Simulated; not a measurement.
Start from ZrO₂ (space group Pca2_1, No. 29; a = 5.257 Å, b = 5.050 Å, c = 5.070 Å). Axes: x, y, z lie along a, b, c of the conventional cell.

Method: PBEsol, PAW, 420 eV (scalar-relativistic without spin-orbit coupling).

Now apply this change: a pure shear with ε_xz = ε_zx = -0.0285, atoms relaxed at fixed cell.

Question: Predict the stress tensor and what it implies for the stiffness.

Answer: Stress of the strained cell less that of the base (GPa, compression positive):
```
   0.99    0.00    4.65
   0.00    0.86    0.00
   4.65    0.00    1.15
```

Then −Δσ/γ with γ = 2ε = -0.0570 gives secant stiffness values (nonlinear terms included at this strain): C55 ≈ 82 GPa.

As a check, the harmonic strain energy −½ V₀ Δσ:ε is 9.3 meV/atom; the computed energy rise is 9.6 meV/atom.

No phonon test of stability was made. This is not the structure that ZrO2 has at room temperature and ambient pressure.
